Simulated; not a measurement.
Surface dipole of S on the unreconstructed (111) surface of fcc Cu against coverage, at the site 'hollow Cu-Cu-Cu over Cu at depth 4.1 Å', the lowest in the largest cell among the sites where it stayed whole and in place in three cells or more (slabs this thin don't tell apart sites within some 0.05 eV). Each cell holds one S; the change of the work function counts from the clean slab in the same cell, the adsorption energy from ⅛ S8(g) (no zero-point or thermal terms).

Calculation: PBE (plane waves to 420 eV, PAW).

Slabs of 4 planes (6.2 Å), the lower half held, dipole-corrected, Fermi-Dirac smearing 0.1 eV, no spin-orbit coupling.

| area an adsorbate A (Å²) | k-mesh | Δφ (eV) | E_ads (eV) | height (Å) | moment of the cell (μB) |
|---|---|---|---|---|---|
| 51.4 | 4x4 | 0.40 | -1.23 | 1.65 | 0.00 |
| 22.8 | 6x6 | 0.72 | -1.29 | 1.62 | 0.00 |
| 5.7 | 12x12 | -0.07 | 0.46 | 2.07 | 0.00 |

**Question.** Work out the dipole that each adsorbate adds along the outward normal, from the Helmholtz relation, and say how it changes with coverage.

**Answer.** A sheet of dipoles p at n = 1/A per area shifts the vacuum level, Δφ = −e n p/ε₀, so p = −ε₀ A Δφ/e with ε₀ = 0.005526 e/(V·Å) and 1 e·Å = 4.803 D. A = 51.4 Å²: p = -0.114 e·Å = -0.55 D. A = 22.8 Å²: p = -0.091 e·Å = -0.44 D. A = 5.7 Å²: p = 0.002 e·Å = 0.01 D. The dipole points into the surface at the lowest coverage (positive end inward, raising the work function) and shrinks with coverage. At A = 5.7 Å² it all but vanishes: 0.01 D is too small for its sign to be trusted on so thin a slab.

Topping's model of dipoles that weaken each other is not fitted: it wants three cells n × n with a clear dipole that keeps its sign and shrinks with coverage.

Binding. From the thinnest to the densest layer E_ads moves by 1.69 eV: the densest layer, with one S to each surface Cu, is unstable against S8 gas (E_ads is positive), and the middle row lies slightly below the thinnest layer. The k-meshes are equally dense in all three cells, but the slabs are thin, which leaves some hundredths of an eV open.
